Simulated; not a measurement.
Antifluorite Na2O was calculated with r²SCAN (plane waves, PAW).

Run with plane-wave cutoff 560 eV, 10×10×10 k mesh, Fermi–Dirac smearing 0.01 eV, scalar-relativistic PAW data made under PBE.

Computed at the level's own relaxed cell.

**Question.** Give the computed smallest direct gap on the k points sampled, equilibrium volume per atom, lattice constant a and bulk modulus B0.

**Answer.** 
- smallest direct gap on the k points sampled: 2.63 eV
- equilibrium volume per atom: 13.85 Å³/atom
- lattice constant a: 5.497 Å
- bulk modulus B0: 52.5 GPa

Measured, for comparison: equilibrium volume per atom 14.25 Å³/atom, lattice constant a 5.55 Å (room temperature, not corrected to a static lattice; as tabulated in Shukla et al. (1998), arXiv:cond-mat/9803380). Computed (rounded) less measured: equilibrium volume per atom -2.8 %, lattice constant a -1.0 %. A static lattice is as a rule a little smaller and stiffer than an uncorrected measurement, which narrows the difference in the lattice constant a and would widen misses of the other sign.

It cost about 40 core-seconds (a rough figure) of CPU time.
